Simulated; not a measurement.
F on the 1x1 (0001) surface of Nb2AlC (cut with top plane Al), one in a 1x1 cell, energies for each (8.4 Å²). Energies are against ½ F2(g), without zero-point or thermal terms; each row is named by its start.

The numbers are results of PBE (plane waves to 420 eV, PAW), not measurements.

Problem. Which site binds most strongly?
A. hollow Al-Al-Al over C at depth 3.5 Å
B. bridge Al-Al (span 3.1 Å)
C. top Al
D. hollow Al-Al-Al over Nb at depth 2.2 Å

Solution. B, bridge Al-Al (span 3.1 Å). Adsorption energies: bridge Al-Al (span 3.1 Å) -4.43 eV; hollow Al-Al-Al over C at depth 3.5 Å -4.34 eV; top Al -4.30 eV; hollow Al-Al-Al over Nb at depth 2.2 Å -4.04 eV.
